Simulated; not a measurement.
```xyz
32
Lattice="-5.8636 5.8802 5.8583 5.8678 -5.8780 5.8603 5.8609 5.8753 -5.8561" Properties=species:S:1:pos:R:3 pbc="T T T"
Cd     5.8044     2.9246    -2.9415
Zn     5.8894    -0.0419    -0.0033
Mg     5.9180    -2.9536     2.9123
Zn     2.9109     5.8922    -2.9379
Zn    -0.0469     0.0037    -0.0317
Mg     2.9222     2.9595     0.0201
Mg     2.9392     0.0888     2.9390
Zn     5.8505     2.9595     2.9531
Cd     2.9444    -2.9544     5.9147
Zn     0.0112     5.8894     0.0092
Zn     0.0166     2.9453     2.9356
Zn     2.9450     5.7859     2.9499
Zn     0.0123     0.0245     5.8890
Zn     2.9325     2.9494     5.8385
Zn    -2.9331     5.8714     2.9127
Cd    -2.9233     2.9274     5.8055
Se     1.4348    -1.3651     4.4305
Se     7.2283     1.4060     1.5546
Se     1.4716     4.4921    -1.4591
Se    -1.3778     1.3880     4.3009
Se     1.3539     1.4783     1.4338
Se     4.4544     4.4327     1.4967
Se     4.4606     1.5413     4.4676
Se    -4.4725     4.4886     4.3154
Se    -1.3775     4.4805     1.5514
Se     1.4977     7.1921     1.4932
Se     1.4671     4.3751     4.4004
Se     4.4080    -4.5068     4.3275
Se     1.5489     1.4400     7.2691
Se     4.2892     4.4864    -4.4803
Se     4.3430     1.3342    -1.3968
Se     4.4577    -1.4054     1.4801
```

The mixing enthalpy is taken against the end members in the zinc blende type (which need not be the stable form of CdSe and MgSe), relaxed in the same cell and mesh.

Calculation: PBE (plane waves to 420 eV, PAW). No spin–orbit coupling; PBE gaps are too small against experiment. Its k-point mesh 3×3×3, Fermi–Dirac width 0.01 eV.

Give the composition and order of this alloy cell, and its volume, bond lengths, mixing enthalpy and gap.

A 32-atom cell of (Zn,Cd,Mg)Se started in the zinc blende structure, site fractions Zn 0.625, Cd 0.188, Mg 0.188, short-range order -0.08 among the nearest mixed sites of the first mixed sublattice (0 is random, a negative value favours unlike neighbours), space group P1 at the end.
* **volume per atom**: 25.25 Å³
* **Se–Zn bonds (within 1.22 times the sum of covalent radii)**: 2.497 Å on average, from 2.466 to 2.517 (40)
* **Cd–Se bonds (within 1.22 times the sum of covalent radii)**: 2.655 Å on average, from 2.647 to 2.665 (12)
* **Mg–Se bonds (within 1.22 times the sum of covalent radii)**: 2.583 Å on average, from 2.565 to 2.600 (12)
* **mixing enthalpy per site of the mixed sublattice**: 23 meV
* **departure of the mean lattice parameter from Vegard's line**: under 0.15 %, inside the noise of the relaxations
* **PBE gap over the mesh and listed points off it**: 1.19 eV
